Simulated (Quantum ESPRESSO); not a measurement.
A self-consistent single point of GaN (P6_3mc, 8 atoms in the cell) with Quantum ESPRESSO

Method of the run: PBE, PseudoDojo standard norm-conserving (PBE) pseudopotentials (plane waves; Quantum ESPRESSO 7.5).

This input was run:

```fortran
&control
    calculation = 'scf'
    prefix = 'run'
    outdir = './out'
    pseudo_dir = './'
    tprnfor = .true.
    tstress = .true.
/
&system
    ibrav = 4
    A = 3.2290417680
    C = 10.5710550000
    nat = 8
    ntyp = 2
    ecutwfc = 85
    occupations = 'smearing'
    smearing = 'fermi-dirac'
    degauss = 0.0073499
/
&electrons
    conv_thr = 1.0d-9
/
ATOMIC_SPECIES
Ga    69.7230  Ga.upf
N     14.0070  N.upf
ATOMIC_POSITIONS angstrom
Ga    0.0000000000    0.0000000000    0.0000000000
Ga    0.0000000000    0.0000000000    5.2855275000
Ga    1.6145208840    0.9321440670    7.9301940399
Ga    0.0000000000    1.8642881340    2.6446665399
N     0.0000000000    0.0000000000    8.5853880288
N     0.0000000000    0.0000000000    3.2998605288
N     1.6145208840    0.9321440670    5.9545695710
N     0.0000000000    1.8642881340    0.6690420710
K_POINTS automatic
6 6 2  0 0 0
```

Output, abridged:

```
     G-vector sticks info
     --------------------
     sticks:   dense  smooth     PW     G-vecs:    dense   smooth      PW
     Sum         859     859    253                68175    68175   10647

     bravais-lattice index     =            4
     lattice parameter (alat)  =       6.1020  a.u.
     unit-cell volume          =     644.1587 (a.u.)^3
     number of atoms/cell      =            8
     number of atomic types    =            2
     number of electrons       =        72.00
     number of Kohn-Sham states=           43
     kinetic-energy cutoff     =      85.0000  Ry
     charge density cutoff     =     340.0000  Ry
     scf convergence threshold =      1.0E-09
     mixing beta               =       0.7000
     number of iterations used =            8  plain     mixing
     Exchange-correlation= PBE
                           (   1   4   3   4   0   0   0)

     crystal axes: (cart. coord. in units of alat)
               a(1) = (   1.000000   0.000000   0.000000 )
               a(2) = (  -0.500000   0.866025   0.000000 )
               a(3) = (   0.000000   0.000000   3.273744 )

     reciprocal axes: (cart. coord. in units 2 pi/alat)
               b(1) = (  1.000000  0.577350 -0.000000 )
               b(2) = (  0.000000  1.154701  0.000000 )
               b(3) = (  0.000000 -0.000000  0.305461 )

     ./Ga.upf
     Pseudo is Norm-conserving + core correction, Zval = 13.0
     Using radial grid of 1902 points,  6 beta functions with:

     ./N.upf
     Pseudo is Norm-conserving + core correction, Zval =  5.0
     Using radial grid of 1058 points,  4 beta functions with:

     atomic species   valence    mass     pseudopotential
     Ga               13.00    69.72300     Ga( 1.00)
     N                 5.00    14.00700     N ( 1.00)

     12 Sym. Ops. (no inversion) found ( 6 have fractional translation)

   Cartesian axes

     site n.     atom                  positions (alat units)
         1        Ga     tau(   1) = (   0.0000000   0.0000000   0.0000000  )
         2        Ga     tau(   2) = (   0.0000000   0.0000000   1.6368718  )
         3        Ga     tau(   3) = (   0.5000000   0.2886751   2.4558970  )
         4        Ga     tau(   4) = (   0.0000000   0.5773503   0.8190252  )
         5        N      tau(   5) = (   0.0000000   0.0000000   2.6588036  )
         6        N      tau(   6) = (   0.0000000   0.0000000   1.0219318  )
         7        N      tau(   7) = (   0.5000000   0.2886751   1.8440671  )
         8        N      tau(   8) = (   0.0000000   0.5773503   0.2071952  )

     number of k points=    14  Fermi-Dirac smearing, width (Ry)=  0.0073
                       cart. coord. in units 2pi/alat
        k(    1) = (   0.0000000   0.0000000   0.0000000), wk =   0.0277778
        k(    2) = (   0.0000000   0.0000000  -0.1527303), wk =   0.0277778
        k(    3) = (   0.0000000   0.1924501   0.0000000), wk =   0.1666667
   [... 11 lines left out ...]

     Dense  grid:    68175 G-vectors     FFT dimensions: (  36,  36, 120)

     Initial potential from superposition of free atoms

     starting charge      71.9893, renormalised to      72.0000

     Self-consistent Calculation

     iteration #  1     ecut=    85.00 Ry     beta= 0.70
     Davidson diagonalization with overlap
     ethr =  1.00E-02,  avg # of iterations =  3.1

     total energy              =    -694.06842855 Ry
     estimated scf accuracy    <       2.07193730 Ry

     iteration #  2     ecut=    85.00 Ry     beta= 0.70
     Davidson diagonalization with overlap
     ethr =  2.88E-03,  avg # of iterations =  3.0

     total energy              =    -694.68235299 Ry
     estimated scf accuracy    <       2.08796774 Ry

     iteration #  3     ecut=    85.00 Ry     beta= 0.70
     Davidson diagonalization with overlap
     ethr =  2.88E-03,  avg # of iterations =  2.0

     negative rho (up, down):  2.422E-06 0.000E+00

     total energy              =    -695.02500609 Ry
     estimated scf accuracy    <       0.01905935 Ry

   [... 7 blocks of this kind left out ...]

     iteration # 11     ecut=    85.00 Ry     beta= 0.70
     Davidson diagonalization with overlap
     ethr =  1.15E-08,  avg # of iterations =  2.4

     total energy              =    -695.04107276 Ry
     estimated scf accuracy    <       0.00000012 Ry

     iteration # 12     ecut=    85.00 Ry     beta= 0.70
     Davidson diagonalization with overlap
     ethr =  1.67E-10,  avg # of iterations =  3.1

     End of self-consistent calculation

          k = 0.0000 0.0000 0.0000 (  8489 PWs)   bands (ev):

    -5.6345  -5.1941  -5.1452  -4.9181  -3.5899  -3.5831  -3.5831  -3.5650
    -3.5650  -3.5288  -3.5288  -3.5212  -3.5212  -3.3417  -3.3417  -3.3351
    -3.3351  -3.2985  -3.2985  -3.2796  -3.2796  -3.2032  -3.1844  -2.0058
     3.1626   6.1430   6.1551   9.0139   9.0139   9.4268   9.4268   9.4966
     9.4966   9.9033   9.9557   9.9557  11.5021  13.7229  14.0230  14.1738
    18.1268  18.5591  18.6541

          k = 0.0000 0.0000-0.1527 (  8494 PWs)   bands (ev):

    -5.4840  -5.4840  -4.9672  -4.9672  -3.5743  -3.5743  -3.5743  -3.5743
    -3.5252  -3.5252  -3.5252  -3.5252  -3.5198  -3.5198  -3.3381  -3.3381
    -3.3381  -3.3381  -3.2890  -3.2890  -3.2890  -3.2890  -2.4943  -2.4943
     4.1120   4.1120   8.3827   8.3827   9.1402   9.1402   9.1402   9.1402
     9.8062   9.8062   9.8062   9.8062  12.7038  12.7038  14.1916  14.1916
    18.4174  18.4175  19.2848

   [... 12 blocks of this kind left out ...]

     the Fermi energy is    10.8060 ev

!    total energy              =    -695.04107280 Ry
     estimated scf accuracy    <          9.8E-10 Ry
     smearing contrib. (-TS)   =      -0.00000359 Ry
     internal energy E=F+TS    =    -695.04106921 Ry

     The total energy is F=E-TS. E is the sum of the following terms:
     one-electron contribution =    -220.92148375 Ry
     hartree contribution      =     178.21254539 Ry
     xc contribution           =    -192.32427792 Ry
     ewald contribution        =    -460.00785293 Ry

     convergence has been achieved in  12 iterations

     Forces acting on atoms (cartesian axes, Ry/au):

     atom    1 type  1   force =     0.00000000    0.00000000    0.00354928
     atom    2 type  1   force =     0.00000000    0.00000000    0.00354928
     atom    3 type  1   force =     0.00000000    0.00000000   -0.00062595
     atom    4 type  1   force =     0.00000000    0.00000000   -0.00062595
     atom    5 type  2   force =     0.00000000    0.00000000    0.00404419
     atom    6 type  2   force =     0.00000000   -0.00000000    0.00404419
     atom    7 type  2   force =     0.00000000   -0.00000000   -0.00696751
     atom    8 type  2   force =     0.00000000    0.00000000   -0.00696751

     Total force =     0.012481     Total SCF correction =     0.000094

          total   stress  (Ry/bohr**3)                   (kbar)     P=      -23.08
  -0.00013970   0.00000000   0.00000000          -20.55        0.00        0.00
   0.00000000  -0.00013970  -0.00000000            0.00      -20.55       -0.00
   0.00000000   0.00000000  -0.00019126            0.00        0.00      -28.14

   JOB DONE.
```

The run converged in 12 iterations.

The starting cell was generated: these elements placed on a structure prototype, without a prior relaxation; it need not be a known phase or ordering of this composition. Its lattice was rescaled by a random factor within 2.5 % of one.

Cost on one core of a shared machine: roughly 3 min.
